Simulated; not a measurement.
# CsSnI3, response to strain

Base system: CsSnI3 in the cubic perovskite structure (space group Pm-3m, No. 221; a = 6.031 Å).

Strains are applied to the cell and any free atomic positions relax.

Method: LDA (PAW, no spin-orbit coupling).

Notes on the quantities. energy relative to the base: free energy F.

```json
[
 {"change": "base", "energy relative to the base": "0 meV/atom", "volume per atom": "43.86 Å³", "pressure": "0.0 GPa"},
 {"change": "isotropic strain −3.00 %", "energy relative to the base": "+26 meV/atom", "volume per atom": "40.03 Å³", "pressure": "2.4 GPa"},
 {"change": "isotropic strain −2.40 %", "energy relative to the base": "+17 meV/atom", "volume per atom": "40.78 Å³", "pressure": "1.8 GPa"},
 {"change": "isotropic strain −1.80 %", "energy relative to the base": "(withheld)", "volume per atom": "41.54 Å³", "pressure": "(withheld)"},
 {"change": "isotropic strain −1.20 %", "energy relative to the base": "+4.0 meV/atom", "volume per atom": "42.30 Å³", "pressure": "0.8 GPa"},
 {"change": "isotropic strain −0.60 %", "energy relative to the base": "+1.0 meV/atom", "volume per atom": "43.08 Å³", "pressure": "0.4 GPa"}
]
```

Question: Fill in the withheld entries from the trend.

Answer: 
- isotropic strain −1.80 %, energy relative to the base: +9.1 meV/atom
- isotropic strain −1.80 %, pressure: 1.3 GPa

Stability against distortions was not tested. All final runs are without spin polarisation. Many cubic perovskites are stable only at high temperature; tilts and polar distortions were not tested.
